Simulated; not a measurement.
The reference is ZnGeP$_{2}$ in the chalcopyrite structure (space group I-42d, No. 122).

```
ZnGeP2
1.0
   -2.72337     2.72337     5.36508
    2.72337    -2.72337     5.36508
    2.72337     2.72337    -5.36508
Zn Ge P
2 2 4
Direct
  0.75000   0.25000   0.50000
  0.00000   0.00000   0.00000
  0.25000   0.75000   0.50000
  0.50000   0.50000   0.00000
  0.12920   0.12500   0.50420
  0.62080   0.62500   0.49580
  0.37500   0.87080   0.99580
  0.87500   0.37920   0.00420
```

The values are results of Kohn–Sham DFT with the r2SCAN functional, run with PAW and 500 eV plane waves, no spin-orbit coupling, not measurements.

One change was made to it. Results:

The volume per atom decreases by 2.47 Å³ to 17.43 Å³; the width of the top valence band rises by 0.36 eV (1.49 eV → 1.85 eV); the band gap drops by 0.23 eV, from 1.43 eV to 1.20 eV.

Q: Which of these changes matches the shifts?
(A) pressure −1 GPa
(B) pressure 15 GPa
(C) pressure 0.9 GPa
(D) pressure 2.1 GPa

A: B, pressure 15 GPa. For comparison, the band gap in the other runs: pressure 0.9 GPa gives 1.42 eV; pressure 2.1 GPa gives 1.40 eV; pressure −1 GPa gives 1.44 eV.

Load acts through the strain it causes; cell and atoms are relaxed under it. Stability against distortions was not tested. Competing high-pressure phases were not computed.
